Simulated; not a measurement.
## One system, several functionals: SiC (wurtzite, 2H), prismatic {11-20} plane, cut in the gap of 1.55 Å between CCSiSi and CCSiSi layers, slip along <0001>

Plane waves (420 eV; r2SCAN 500 eV), PAW. Every level runs on PBE's geometry and lattice, references too; where a level's own lattice differs, its energies carry a bias. One fault in a tilted cell, atoms relaxed along the normal alone, height held. The relaxation kept the symmetry of its start, so a lower minimum of less symmetry isn't excluded. Γ-centred 5×5×2 mesh, Fermi-Dirac smearing of 0.05 eV. Scalar-relativistic, no spin-orbit coupling.

```csv
level,"highest fault energy of the shifts 1/6, 1/3, 1/2 and 2/3 (J/m²)",pressure of the bulk reference at PBE's lattice (GPa),cost of a single point against PBEsol's (rough)
LDA,[?],-7.5,0.9
PBEsol,[?],-3.4,1
PBE,4.80,0.0,like PBEsol
r2SCAN,5.10,[?],2
```

Task: Fill in the missing entries.

Result: 
- LDA, highest fault energy of the shifts 1/6, 1/3, 1/2 and 2/3 (J/m²): 4.75
- PBEsol, highest fault energy of the shifts 1/6, 1/3, 1/2 and 2/3 (J/m²): 4.75
- r2SCAN, pressure of the bulk reference at PBE's lattice (GPa): -3.5
